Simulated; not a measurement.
# Report on Al (fcc): defects, surfaces and added species

Plane-wave PAW calculations with the program, its default PAW set, cutoff 420 eV, 500 eV for r2SCAN. The structures are at rest with PBE, within the held lattices; other levels are single points on them. Neutral cells; Fermi-Dirac smearing of at most 0.10 eV in the solids, energies taken to zero width. The lattices are those relaxed with PBE, so at other levels the solids can be strained, which adds to the spread. Larger cells are relaxed from a start prepared with the learned potential CHGNet, on a coarser mesh till forces fall under 0.03 eV/Å, which some starts already meet. A dispersion term (D3(BJ), or D4 for r2SCAN) was computed beside these levels and is taken off wherever the name lacks it. The PAW files were made for PBE and serve at the other functionals too. Space groups of crystals are read within 0.01 Å. Static lattices, no vibrational contributions. Cells are local rest points, mostly with their start's symmetry. The runs are scalar-relativistic, without spin-orbit coupling. The d electrons get no Hubbard U. Values are for these cell sizes. For some rows a cell is symmetric and got no random move, so less symmetric positions weren't tried.

V_X is an empty X site, X_Y an X atom on a Y site, X_i an atom off the sites; brackets give the neighbours and, for pairs, the distance between the vacancy and the added atom. For a vacancy, "amid 12 Al" counts the neighbours of that site in pure Al: where the added atom sits next to the vacancy (2.6 to 3.0 Å), it takes the place of one of the twelve.

### Configurations in cells of Al (fcc) (eV)

Each row is the first configuration less the second in one cell.

```csv
system,PBE,r2SCAN,PBEsol,RPBE,LDA
Al:O_i (O_i amid 4 Al) less Al:O_i (O_i amid 6 Al),-1.46,-1.73,-1.44,-1.43,-1.52
"Al(111) slab with CH3 (bound to 1 Al, above the top plane) less Al(111) slab with CH3 (no bond, above the top plane)",-0.83,-0.86,-0.72,-0.89,-0.71
Al:V_Al + W_Al (V_Al amid 12 Al; 4.0 Å apart) less Al:V_Al + W_Al (V_Al amid 12 Al; 3.0 Å apart),-0.35,-0.40,-0.35,-0.35,-0.34
Al:Sn_Al + V_Al (V_Al amid 12 Al; 2.6 Å apart) less Al:Sn_Al + V_Al (V_Al amid 12 Al; 4.0 Å apart),-0.29,-0.31,-0.27,-0.30,-0.25
Al:In_Al + V_Al (V_Al amid 12 Al; 2.6 Å apart) less Al:In_Al + V_Al (V_Al amid 12 Al; 4.0 Å apart),-0.24,-0.26,-0.22,-0.26,-0.21
"Al(111) slab with SnH3 (bound to 1 Al, above the top plane) less Al(111) slab with SnH3 (bound to 3 Al, above the top plane)",-0.18,-0.23,-0.13,-0.20,-0.14
Al:Ag_Al + V_Al (V_Al amid 12 Al; 2.8 Å apart) less Al:Ag_Al + V_Al (V_Al amid 12 Al; 4.0 Å apart),-0.10,-0.10,-0.08,-0.10,-0.07
Al:Os_Al + V_Al (V_Al amid 12 Al; 4.0 Å apart) less Al:Os_Al + V_Al (V_Al amid 12 Al; 3.0 Å apart),-0.09,-0.11,-0.08,-0.09,-0.07
Al:V_Al + Zn_Al (V_Al amid 12 Al; 2.8 Å apart) less Al:V_Al + Zn_Al (V_Al amid 12 Al; 4.0 Å apart),-0.04,-0.05,-0.03,-0.05,-0.03
Al:Pd_Al + V_Al (V_Al amid 12 Al; 2.9 Å apart) less Al:Pd_Al + V_Al (V_Al amid 12 Al; 3.9 Å apart),-0.03,-0.03,-0.03,-0.04,-0.03
Al:Rh_Al + V_Al (V_Al amid 12 Al; 3.0 Å apart) less Al:Rh_Al + V_Al (V_Al amid 12 Al; 3.9 Å apart),0.02,0.03,0.01,0.02,0.01
Al:Pt_Al + V_Al (V_Al amid 12 Al; 3.9 Å apart) less Al:Pt_Al + V_Al (V_Al amid 12 Al; 3.0 Å apart),0.09,0.10,0.09,0.10,0.08
Al:Ru_Al + V_Al (V_Al amid 12 Al; 3.0 Å apart) less Al:Ru_Al + V_Al (V_Al amid 12 Al; 4.0 Å apart),0.11,0.14,0.10,0.12,0.09
Al:Au_Al + V_Al (V_Al amid 12 Al; 4.0 Å apart) less Al:Au_Al + V_Al (V_Al amid 12 Al; 2.8 Å apart),0.16,0.17,0.14,0.17,0.13
Al:C_i (C_i amid 4 Al) less Al:C_i (C_i amid 6 Al),0.27,0.28,0.30,0.32,0.20
Al:V_Al + Zr_Al (V_Al amid 12 Al; 2.8 Å apart) less Al:V_Al + Zr_Al (V_Al amid 12 Al; 4.0 Å apart),0.29,0.29,0.31,0.28,0.33
Al:Hf_Al + V_Al (V_Al amid 12 Al; 2.8 Å apart) less Al:Hf_Al + V_Al (V_Al amid 12 Al; 4.0 Å apart),0.31,0.32,0.32,0.29,0.34
Al:Ti_Al + V_Al (V_Al amid 12 Al; 2.9 Å apart) less Al:Ti_Al + V_Al (V_Al amid 12 Al; 4.0 Å apart),0.33,0.36,0.34,0.33,0.34
Al:Mo_Al + V_Al (V_Al amid 12 Al; 3.0 Å apart) less Al:Mo_Al + V_Al (V_Al amid 12 Al; 4.0 Å apart),0.35,0.40,0.35,0.35,0.34
"Al(111) slab with H (bound to 3 Al, within the planes) less Al(111) slab with H (bound to 3 Al, above the top plane)",0.51,0.61,0.48,0.53,0.48
```

With PBE the lowest row is Al:O_i (O_i amid 4 Al) less Al:O_i (O_i amid 6 Al) (-1.46) and the highest Al(111) slab with H (bound to 3 Al, within the planes) less Al(111) slab with H (bound to 3 Al, above the top plane) (0.51). r2SCAN differs from PBE by -0.01 on average (median 0.00, 20 rows), most for Al:O_i (O_i amid 4 Al) less Al:O_i (O_i amid 6 Al) (-0.27), and keeps the order of all rows that lie clearly apart. PBEsol differs from PBE by 0.01 on average (median 0.01, 20 rows), most for Al(111) slab with CH3 (bound to 1 Al, above the top plane) less Al(111) slab with CH3 (no bond, above the top plane) (0.11), and keeps the order of all rows that lie clearly apart. RPBE differs from PBE by 0.00 on average (median 0.00, 20 rows), most for Al(111) slab with CH3 (bound to 1 Al, above the top plane) less Al(111) slab with CH3 (no bond, above the top plane) (-0.06), and keeps the order of all rows that lie clearly apart. LDA differs from PBE by 0.01 on average (median 0.01, 20 rows), most for Al(111) slab with CH3 (bound to 1 Al, above the top plane) less Al(111) slab with CH3 (no bond, above the top plane) (0.12), and keeps the order of all rows that lie clearly apart.
